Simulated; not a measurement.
Band offsets of InP less GaAs at a (0001) junction, both in the wurtzite type (GaAs and InP held in this type, which need not be the stable form) on the lattice of GaAs, plain interfaces, from a 6/6 superlattice relaxed at PBE. Every level ran on that geometry; hybrids on coarser meshes.

Values marked by level come from PBE (plane waves to 420 eV, PAW); r2SCAN (plane waves to 500 eV, PAW); HSE06 (plane waves to 420 eV, PAW); HSE06 with spin-orbit coupling (plane waves to 420 eV, PAW). Geometries and values that name no level are of the first. Values not marked SOC have no spin–orbit coupling; PBE gaps are too small against experiment. Its k-point mesh 9×9×1, Fermi–Dirac width 0.01 eV. HSE06 ran on meshes of its own (6×6×3, 6×6×1); its edges and gaps are taken over the mesh and over extra points off it, mostly where PBE has its edges.

```
level      valence offset (eV)  conduction offset (eV)  alignment
---------  -------------------  ----------------------  ---------
r2SCAN                   -0.07                   +0.21     type I
HSE06+SOC                  ___                     ___        ___
```

Q: Complete the blanks.

A: 
- HSE06+SOC, valence offset (eV): -0.20
- HSE06+SOC, conduction offset (eV): +0.13
- HSE06+SOC, alignment: type I
